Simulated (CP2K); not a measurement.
A user runs CP2K on Li5B4 (Cm, 9 atoms in the cell) and asks whether the run is sound. The aim is a self-consistent single point with DFT LDA (Pade form), GPW, DZVP-MOLOPT-SR-GTH basis, GTH-PADE potentials (GTH_POTENTIALS).

Cell that was meant: a = 4.7748 Å, b = 4.7748 Å, c = 3.8149 Å, α = 94.43°, β = 94.43°, γ = 91.83°.

Part of the input:

```
      EPS_DEFAULT 1E-11
    &END QS
    &MGRID
      CUTOFF [eV] 400
      REL_CUTOFF 40
      NGRIDS 5
    &END MGRID
```

Output (repeated stretches shortened):

```
 GLOBAL| Method name                                                        CP2K
   [... lines left out ...]
                           27                27.000                        1.000

 Number of electrons:                                                         27
 Number of occupied orbitals:                                                 14
 Number of molecular orbitals:                                                20

 Number of orbital functions:                                                 82
 Number of independent orbital functions:                                     82
 SCF WAVEFUNCTION OPTIMIZATION

  Step     Update method      Time    Convergence         Total energy    Change
     1 NoMix/Diag. 0.30E+00      -     4.94379662       -48.0195629839 -4.80E+01
     2 Broy./Diag. 0.30E+00      -     0.19347241       -46.3872417433  1.63E+00
     3 Broy./Diag. 0.30E+00      -     0.11729254       -46.8350892337 -4.48E-01
     4 Broy./Diag. 0.30E+00      -     0.05005012       -47.0209750022 -1.86E-01
     5 Broy./Diag. 0.30E+00      -     0.01660636       -47.0018493553  1.91E-02
     6 Broy./Diag. 0.30E+00      -     0.00754636       -47.0179737279 -1.61E-02
   [... 3 lines left out ...]
    10 Broy./Diag. 0.30E+00      -     0.00002962       -47.0067264216  1.23E-04
    11 Broy./Diag. 0.30E+00      -     0.00002373       -47.0067123946  1.40E-05
    12 Broy./Diag. 0.30E+00      -     0.00000139       -47.0067379481 -2.56E-05
    13 Broy./Diag. 0.30E+00      -     0.00000026       -47.0067386889 -7.41E-07
  *** SCF run converged in    13 steps ***

  Overlap energy of the core charge distribution:               0.00000126517691
  Self energy of the core charge distribution:                -55.13903051924326
  Core Hamiltonian energy:                                      9.46781087674522
  Hartree energy:                                              10.95894080450040
  Exchange-correlation energy:                                -12.29248703277039
  Electronic entropic energy:                                  -0.00197408292104
  Fermi energy:                                                 0.13276325844283

  Total energy:                                               -47.00673868892198
  Total energy (extrapolated to T->0):                        -47.00575164746147

   [... lines left out ...]
 STRESS|                        x                   y                   z
 STRESS|      x       -1.05652793300E+06   1.80165243216E+04  -5.87081442732E+04
 STRESS|      y        1.80165243216E+04  -1.05537707818E+06  -6.06128429357E+04
 STRESS|      z       -5.87081442732E+04  -6.06128429357E+04  -9.67391103806E+05
 STRESS| 1/3 Trace                                            -1.02643203833E+06
```

Task: Is this run sound? If not, what is wrong?

Result: The run is not sound. The fault is an energy in the wrong unit. CP2K reads a bare CUTOFF in Ry (13.6 eV), but the tag [eV] makes it 400 eV instead of the 400 Ry that was meant, so the density grid is far too coarse. To fix it, drop the tag and keep the number. The run converged in 13 iterations without an error; against the sound input the free energy rises by 3.44 eV/atom, the pressure goes from -3.52 to -102.6 GPa and the largest force goes from 0.151 to 169.7 eV/Å.

An input that runs soundly differs in these lines (not the only fix; some lines may just follow from the change or write a value another way):
```diff
-      CUTOFF [eV] 400
+      CUTOFF 400
```

With that input, the run converged in 12 iterations: free energy E − TS -1310.0953 eV; Fermi level (on the code's own zero) 3.53 eV; pressure -3.52 GPa; largest force (vector length) 0.151 eV/Å (DFT LDA (Pade form), GPW, DZVP-MOLOPT-SR-GTH basis, GTH-PADE potentials (GTH_POTENTIALS)).

On the sound input: the starting cell comes from a database of computed structures (which also holds hypothetical and non-ambient phases and stackings), without a prior relaxation at this level. Its lattice was rescaled by a random factor within 2.5 % of one. Values carry the incompleteness of an atom-centred basis. With a pressure of about -4 GPa the cell is away from its equilibrium volume at this level.
